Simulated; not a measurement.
InP (zinc blende), {110} plane, cut in the gap of 2.11 Å between InP and InP layers, slip along <001>. One fault in a tilted cell, atoms relaxed along the normal alone, height held. The relaxation kept the symmetry of its start, so a lower minimum of less symmetry isn't excluded. Γ-centred 5×6×2 mesh, Fermi-Dirac smearing of 0.05 eV. On the geometry relaxed with PBE (plane waves, PAW), PBE's highest fault energy of the shifts 1/6, 1/3, 1/2 and 2/3 is 2.01 J/m². Scalar-relativistic, no spin-orbit coupling.

Task: What does r2SCAN give on the same geometry, and which way does PBE differ? What does the single point cost against one with a GGA (PBEsol)?

Result: 2.21 J/m²: PBE lies below it by 9 %. The others differ from it by -17 % (LDA), -14 % (PBEsol). A single point costs under twice PBEsol's. r2SCAN is a yardstick, not the exact value, and runs at PBE's lattice, where the bulk stands at -4.1 GPa in LDA, -2.5 GPa in PBEsol, -1.7 GPa in r2SCAN.
